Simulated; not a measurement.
Structures of equal composition on the (100) surface of rock-salt TiC: a layer of Ta, one atom over each C; a layer of Ta, one atom over each Ti. The slabs share one bottom face, and each structure is named by its start. These are constructed structures in small cells; real faces may alloy, dewet or reconstruct in larger ones, and not all known structures of the face are among them. Slabs of about 13 Å with all that they carry, Fermi-Dirac smearing of 0.1 eV. Bottom of the slabs: a bare face, its two planes held. Relaxed from the named starts with such symmetry as they have, on meshes of like density; energies extrapolated to zero smearing; no spin-orbit coupling, no U. Spin-polarised runs, if any, are marked in brackets, and their order is one that fits the cell; the others ran without spin.

Host crystal: rock-salt TiC, a metal or without a clear band gap (PBE).

The numbers are results of PBE (plane waves to 420 eV, PAW), not measurements.

Task: Put the candidates in order of energy per 1x1 cell, lowest first, for PBE.

Result: a layer of Ta, one atom over each C (0.000 eV), a layer of Ta, one atom over each Ti (2.587 eV)
